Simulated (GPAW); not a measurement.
GPAW run on a sheet of SnS₂ (3 atoms in the cell): self-consistent single point.

Computed with PBEsol, GPAW PAW datasets PBEsol (made by gpaw-setup) (plane waves; GPAW 25.7.0).

```
CELL_PARAMETERS angstrom
      3.61142     0.00000     0.00000
     -1.80571     3.12758     0.00000
      0.00000     0.00000    16.93630
ATOMIC_POSITIONS crystal
  Sn 0.00798 0.01307 0.50103
  S  0.33630 0.66484 0.58658
  S  0.65573 0.32210 0.41239
```

Reference input (self-consistent single point, DFT PBE, plane waves, GPAW PAW datasets PBE (gpaw-data 1.0.1)): mode = pw; ecut = 600 eV; xc = PBE; kpts = 9 9 1; mesh shift (steps) = 0 0 0; occupations.name = fermi-dirac; occupations.width = 0.136 eV; nbands = -7; convergence.density = 1e-05 e/electron; symmetry.symmorphic = false; symmetry.tolerance = 0.0005; maxiter = 120. This run's input differs from it in these lines:

```diff
@@ -14,7 +14,7 @@
 calc = GPAW(mode=PW(600),
-            xc='PBE',
+            xc='PBEsol',
             kpts=(9, 9, 1),
             occupations=FermiDirac(0.136),
-            nbands=-7,
-            convergence={'density': 1e-05},
+            nbands=-4,
+            convergence={'density': 1e-05, 'bands': -2},
             symmetry={'symmorphic': False, 'tolerance': 0.0005},
```

Its files differ too (potentials: GPAW PAW datasets PBEsol (made by gpaw-setup)).

Log, with long lists cut:

```
     iter     time        total  log10-change:
                         energy   eigst   dens
iter:   1 --:--:--   -14.802562   +0.56
iter:   2 --:--:--   -14.765990   -0.43  -1.15
iter:   3 --:--:--   -14.507518   -1.08  -1.18
iter:   4 --:--:--   -14.461661   -1.27  -1.37
iter:   5 --:--:--   -14.447147   -1.68  -1.61
iter:   6 --:--:--   -14.430788   -2.20  -1.89
iter:   7 --:--:--   -14.429792   -2.54  -2.09
iter:   8 --:--:--   -14.422731c  -3.02  -2.17
iter:   9 --:--:--   -14.419334c  -2.70  -2.37
iter:  10 --:--:--   -14.419235c  -3.85  -2.98
iter:  11 --:--:--   -14.419200c  -4.31  -3.08
iter:  12 --:--:--   -14.419190c  -4.47  -3.13
   [... 5 lines left out ...]
iter:  18 --:--:--   -14.419173c  -6.16  -4.02
iter:  19 --:--:--   -14.419174c  -6.38  -4.28
iter:  20 --:--:--   -14.419175c  -6.28  -4.21
iter:  21 --:--:--   -14.419174c  -6.75  -4.18
iter:  22 --:--:--   -14.419174c  -7.62c -4.52
iter:  23 --:--:--   -14.419174c  -7.33  -4.55
iter:  24 --:--:--   -14.419174c  -7.55c -4.67
iter:  25 --:--:--   -14.419174c  -8.39c -4.92
iter:  26 --:--:--   -14.419174c  -8.46c -5.01c
Converged after 26 iterations.

Dipole moment: (-0.101910, -0.964418, 0.013141) |e|*Ang

Energy contributions relative to reference atoms: (reference = -189616.302005)

Kinetic:        +21.618091
Potential:      -19.771068
External:        +0.000000
XC:             -16.351699
Entropy (-ST):   -0.001523
Local:           +0.086263
SIC:             +0.000000
--------------------------
Free energy:    -14.419936
Extrapolated:   -14.419174

Showing only first 2 kpts
 Kpt  Band  Eigenvalues  Occupancy
  0    11     -2.82036    1.99832
  0    12     -2.71502    1.99636
  0    13     -0.15913    0.00001
  0    14      1.06674    0.00000

  1    11     -3.30796    1.99995
  1    12     -2.74438    1.99707
  1    13      0.28308    0.00000
  1    14      1.70036    0.00000

Fermi level: -1.85707

Gap: 1.546 eV
Transition (v -> c):
   [... lines left out ...]
Direct gap: 1.874 eV
Transition at: (s=0, k=32, n=12, [0.44, -0.44, 0.00])
Energy (eV): -14.419174

Forces in eV/Ang:
  0 Sn   -0.06738   -0.40213   -0.50627
  1 S    -0.04616    0.17327    0.38493
  2 S     0.11355    0.22897    0.12094

Stress tensor:
    -0.003680    -0.000164     0.001240
    -0.000164    -0.004122     0.000485
     0.001240     0.000485    -0.001814
Stress (GPa, Voigt): [-0.5896 -0.6604 -0.2906  0.0777  0.1987 -0.0262]
```

The run converged in 26 iterations. GPAW prints stress with tension positive. Against the reference run the largest force goes from 0.673 to 0.650 eV/Å.

The starting cell was generated: these elements placed on a structure prototype, without a prior relaxation; it need not be a known phase or ordering of this composition. Its atoms were displaced at random.

Cost on one core of a shared machine: roughly 2 min.
